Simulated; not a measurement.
# Nb under a change: Nb → Sc

The parent structure is Nb in the bcc (W type) structure (space group Im-3m, No. 229; a = 3.272 Å).

One thing is altered: Sc takes the place of Nb on all its sites; the structure is relaxed again.

All numbers come from an electronic-structure code, PBEsol, PAW, cutoff 420 eV, spin-orbit coupling left out. Γ-centred 18×18×18 mesh, Fermi–Dirac width 0.05 eV, for the changed cell.

| quantity | base | changed | shift |
|---|---|---|---|
| volume per atom | 17.52 Å³ | 23.87 Å³ | +6.35 Å³ |
| density | 8.81 g/cm³ | 3.13 g/cm³ | -5.68 g/cm³ |
| lattice parameter a | 6.184 bohr | 6.855 bohr | +0.6717 bohr |
| shortest interatomic distance | 5.355 bohr | 5.937 bohr | +0.582 bohr |
| band gap | zero | zero | – |

No phonon test of stability was made. Scandium is hcp at room temperature and takes this bcc structure only at high temperature, near its melting point; the values here are static ones for the bcc form. The base started in P-1 and relaxed to Im-3m at this level. All final runs are without spin polarisation. Sc has a high density of states at the Fermi level and may be magnetic at this level.
